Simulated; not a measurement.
Structures of equal composition on the (111) surface of diamond (C plane on top): (√3x√3)R30° In adatom at H3; (√3x√3)R30° In adatom at T4. The slabs share one bottom face, and each structure is named by its start. These are constructed structures in small cells; real faces may alloy, dewet or reconstruct in larger ones, and not all known structures of the face are among them. Slabs of about 9 Å, Fermi-Dirac smearing of 0.025 eV. Bottom of the slabs: H caps. Relaxed from the named starts with such symmetry as they have, on meshes of like density; energies extrapolated to zero smearing; spin only where a row says so; no spin-orbit coupling, no U. Brackets mark spin-polarised runs, whose order is one that fits the cell. Where a second, spin-polarised start was run, the lower counts.

Method: PBE (plane waves to 420 eV, PAW).

### Question
Rank these by energy per 1x1 cell (lowest first), as PBE gives it.

### Answer
(√3x√3)R30° In adatom at T4 (0.000 eV), (√3x√3)R30° In adatom at H3 (0.027 eV)
